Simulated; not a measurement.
Base system: Li$_{2}$S in the anti-fluorite structure (space group Fm-3m, No. 225; a = 5.7057 Å). Axes: x, y, z lie along the cube axes.

Perturbation: tensor shear ε_xy = +2.00 % (engineering shear γ = 0.0400); the atoms relax in the strained cell.

Calculations: unnamed code, PBE, PAW, cutoff 420 eV, no spin-orbit coupling.

Task: Give the band edges at the high-symmetry points of the new zone, measured from its valence-band maximum.

Result: 
```csv
point,valence edge (eV),conduction edge (eV)
Γ,0.00,4.14
X,-1.34,3.31
F₂,-1.31,4.53
Σ₀,-1.31,4.53
Y₀,-1.11,4.46
U₀,-1.11,4.46
R,-0.62,5.95
W,-1.82,5.39
S,-0.50,6.02
T,-1.48,3.32
```

The gap is 3.31 eV, indirect, Γ → X.

Whether these cells are dynamically stable was not tested. k-point labels follow each cell's own Brillouin zone.
